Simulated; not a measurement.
**PtSe2, response to strain**

Start from PtSe$_{2}$ in the CdI2 type structure (space group P-3m1, No. 164; a = 3.7385 Å, c = 4.6350 Å; layered; relaxed with 0.1 eV smearing). Axes: x lies along a and z along c of the hexagonal cell.

Strains are applied to the cell and any free atomic positions relax.

All numbers come from PBEsol-D3(BJ) (PAW, no SOC).

Notes on the quantities. pressure: mean of the normal stresses, compression positive; energy relative to the base: free energy F.

| case | pressure | volume per atom | energy relative to the base |
|---|---|---|---|
| base | 0.0 GPa | 18.70 Å³ | 0 meV/atom |
| uniaxial strain ε_xx = −1.50 % | 1.8 GPa | 18.42 Å³ | +2.9 meV/atom |
| uniaxial strain ε_xx = −1.00 % | 1.2 GPa | 18.51 Å³ | +1.3 meV/atom |
| uniaxial strain ε_xx = −0.50 % | 0.6 GPa | 18.61 Å³ | +0.3 meV/atom |
| uniaxial strain ε_xx = +0.50 % | -0.6 GPa | 18.79 Å³ | +0.3 meV/atom |
| uniaxial strain ε_xx = +1.00 % | -1.1 GPa | 18.89 Å³ | +1.3 meV/atom |
| uniaxial strain ε_xx = +1.50 % | -1.7 GPa | 18.98 Å³ | +2.8 meV/atom |
| uniaxial strain ε_xx = +2.00 % | -2.2 GPa | 19.08 Å³ | +4.9 meV/atom |

Stability against distortions was not tested. The final runs are not spin-polarised.
